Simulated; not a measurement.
Results of r²SCAN-D4 (plane waves, PAW) for cubic perovskite CsPbI3 (cubic high-temperature phase).

The input as run:

Input:
```yaml
crystal:
  lattice:
    - [6.2649903587, 0.0, 0.0]
    - [0.0, 6.2649903587, 0.0]
    - [0.0, 0.0, 6.2649903587]
  atoms:
    - { symbol: Cs, position: [0.0, 0.0, 0.0] }
    - { symbol: Pb, position: [0.5, 0.5, 0.5] }
    - { symbol: I, position: [0.5, 0.0, 0.5] }
    - { symbol: I, position: [0.0, 0.5, 0.5] }
    - { symbol: I, position: [0.5, 0.5, 0.0] }
basis:
  ecutwfc: 560
  ecutrho_ratio: 4
  xc_grid: 3
kpoints:
  mp_grid: { grid: [6, 6, 6] }
hamiltonian:
  xc: r2scan
  dispersion: d4
  pseudopotentials: { kind: paw }
scf:
  occupations: { method: fermi_dirac, width: 0.01 }
  convergence: { dr2_threshold: 0.0000000005 }
output:
  forces: true
  stress: true
  eigenvalues: true
```

Task: How many irreducible k-points, plane waves at Γ does the program set up, and what pressure does the run end with?

Result: 20 irreducible k-points, 7441 plane waves at Γ; P = 0.37 GPa, so the cell is compressed on average and its volume would grow at this level.

From the output:

```
Crystal: 5 atoms, lattice volume = 245.902 Å³
Basis set: ecut = 560 eV, 7441 PW (Γ), exchange–correlation on 150×150×150 points (27 copies of the dense FFT grid, shifted against one another)
Bands: 45, of which v1, the nominal top of the filled ones, is band 37 counted from 1 (36 counted from 0)
Symmetry: 48 space group operations
Space group: Pm-3m (ITA 221), of the structure as read, at distance tolerance 6.3e-5 Å
k-points: 20 of 216
Functional: x = r2scan, c = r2scan; τ floored in thin density (d = 2e-4 eV/Å³)
SCF iter   1: F=—  HF=-40197.094060 eV  |F-HF|=—  |Δ(HF+E_count)|=         —  Δρ=3.16e-3  dr2=2.06e-2  dr2_τ=2.48e-3
SCF iter   2: F=—  HF=-40197.106404 eV  |F-HF|=—  |Δ(HF+E_count)|=   1.23e-2  Δρ=1.34e-3  dr2=4.21e-3  dr2_τ=1.56e-4
  ...
SCF iter   7: F=—  HF=-40197.105684 eV  |F-HF|=—  |Δ(HF+E_count)|=   6.73e-8  Δρ=8.09e-7  dr2=2.21e-9  dr2_τ=3.87e-11
SCF iter   8: F=-40197.105684 eV  HF=-40197.105684 eV  |F-HF|=2.91e-11  |Δ(HF+E_count)|=   2.40e-9  Δρ=2.14e-7  dr2=1.50e-10  dr2_τ=3.38e-12
SCF 1 converged in 8 iterations: F = -40197.105684 eV  dr2 = 1.50e-10
SCF converged after 8 iterations
Free energy (F): -40197.105684 eV
Internal energy: -40197.105684 eV  (E = F + TS)
E sigma→0 (E₀):  -40197.105684 eV
Fermi energy:    5.053753 eV
--- Forces (eV/Å), atoms counted from 1 ---
  atom   1  Cs    -0.00000000     0.00000000     0.00000000
  atom   2  Pb     0.00000000    -0.00000000    -0.00000000
  atom   3  I     -0.00000000    -0.00000000     0.00000000
  atom   4  I      0.00000000    -0.00000000    -0.00000000
  atom   5  I      0.00000000     0.00000000    -0.00000000
--- Stress (GPa, compression-positive) ---
        0.367665      -0.000000       0.000000
        0.000000       0.367665       0.000000
       -0.000000       0.000000       0.367665
  P = ⅓ Tr σ = 0.3677 GPa (3.677 kbar)
```

The cell is one volume of an energy–volume scan, off the minimum.

The PAW data were made under PBE.

Note: held by symmetry at 0 K, a high-temperature phase can be a saddle point.

Cost on a shared machine: roughly 22 core-seconds.
